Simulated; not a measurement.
A structure of PtTe2 on InS (PtTe2 octahedral (1T); facing atoms over hollows or bridges; InS a predicted or substrate-bound sheet, here free; layers strained to one cell) off equilibrium:

```xyz
7
Lattice="3.8734 0.0000 0.0000 -1.9367 3.3545 0.0000 0.0000 0.0000 29.0800" Properties=species:S:1:pos:R:3 pbc="T T T"
S      1.9367     1.1182     9.0000
In     0.0000     2.2363    10.1900
In     0.0000     2.2363    13.0100
S      1.9367     1.1182    14.2000
Te     0.0000     0.0000    17.3000
Pt     0.0000     2.2363    18.6900
Te     1.9367     1.1182    20.0800
```

Method: PBE+D3(BJ) (plane waves to 420 eV, PAW). Scalar-relativistic, without spin–orbit coupling. Its k-point mesh 12×12×1, Fermi–Dirac width 0.05 eV. A dipole correction is on.

Q: What forces act on the atoms (eV/Å, in the order given)?

A: 
```tsv
atom	Fx	Fy	Fz
S1	0.000	0.000	-0.019
In2	0.000	0.000	0.106
In3	0.000	0.000	-0.114
S4	0.000	0.000	0.112
Te5	0.000	0.000	-0.839
Pt6	0.000	0.000	-0.142
Te7	0.000	0.000	0.896
```
